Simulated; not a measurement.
Start of a relaxation of a free zigzag chain of Ta atoms:

```xyz
2
Lattice="12.5000 0.0000 0.0000 0.0000 11.0000 0.0000 0.0000 0.0000 4.0800" Properties=species:S:1:pos:R:3 pbc="T T T"
Ta     5.5900     5.5000     0.0000
Ta     6.9100     5.5000     2.0400
```
Starting moments (μB, in the order of the record's atoms Ta Ta): 1.0 1.0.

Calculation: PBE (plane waves to 420 eV, PAW). Mesh 1×1×74. Collinear spin, started with parallel moments. One-dimensional cell, images about 11 Å apart. A hypothetical model. Values not marked SOC lack spin–orbit coupling. Fermi–Dirac width 0.02 eV. Atoms and the period are free.

Question: What does it relax into, and how much energy is released?

Answer: The free energy falls by 3.051 eV a period. The starting moments vanish, and the relaxed chain is non-magnetic.

```xyz
2
Lattice="12.5000 0.0000 0.0000 0.0000 11.0000 0.0000 0.0000 0.0000 2.7366" Properties=species:S:1:pos:R:3 pbc="T T T"
Ta     5.2006     5.5000     0.0000
Ta     7.2994     5.5000     1.3683
```
